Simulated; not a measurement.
**PBE against r2SCAN: Rh, biaxial strain −2.52 %, plane normal [001], relaxed out of plane**

Consider Rh in the fcc (Cu type) structure (space group Fm-3m, No. 225; a = 3.832 Å; relaxed with 0.1 eV smearing). Axes: x, y, z lie along the cube axes.

(Cell as relaxed with PBE.)

Levels (PAW, earlier PAW set): PBE (420 eV, no SOC); r2SCAN (500 eV, no SOC).

Each level relaxes its own structure.

| base | PBE | r2SCAN |
|---|---|---|
| volume per atom | 14.07 Å³ | 13.74 Å³ |
| lattice parameter a | 3.832 Å | 3.802 Å |
| band gap | zero | zero |

Now apply this change: biaxial strain −2.52 %, plane normal [001], relaxed out of plane (Cartesian); in-plane vectors clamped, the third vector and the atoms free.

| quantity | PBE | r2SCAN |
|---|---|---|
| energy relative to the base (free energy F) | +26 meV/atom | … |
| pressure (mean of the normal stresses, compression positive) | 8.2 GPa | … |

Task: Given the PBE results, estimate those of r2SCAN.

Result: 
- energy relative to the base (free energy F), r2SCAN: +27 meV/atom
- pressure (mean of the normal stresses, compression positive), r2SCAN: 8.9 GPa

PBE's energy relative to the base lies 1.5 meV/atom below r2SCAN's; PBE's pressure lies 0.7 GPa below r2SCAN's. Neither level is exact; r2SCAN is the comparison here, not a measurement.

Stability against distortions was not tested. All final runs are without spin polarisation.
